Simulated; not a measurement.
Base system: CdF2 in the fluorite structure (space group Fm-3m, No. 225; a = 5.384 Å).

Levels (PAW): PBEsol (420 eV, without spin-orbit coupling); HSE06+SOC (420 eV, with spin-orbit coupling).

The geometry is relaxed with PBEsol.

| Item | Value |
|---|---|
| PBEsol lowest conduction level above the VBM at special points | Γ 2.94 eV; L 7.09 eV; K 7.88 eV |

Predict the lowest conduction level above the VBM at special points from HSE06+SOC.

The lowest conduction level above the VBM at special points changes from Γ 2.94 eV; L 7.09 eV; K 7.88 eV to Γ 5.21 eV; L 9.54 eV; K 10.42 eV.

Single points use the geometry relaxed with PBEsol. HSE06 was sampled on its mesh, a few special points and the semilocal edge points, so its gap is an upper bound. The spin-orbit shifts are approximate. The levels and masses belong to the bands next to the band gap. Stability against distortions was not tested.
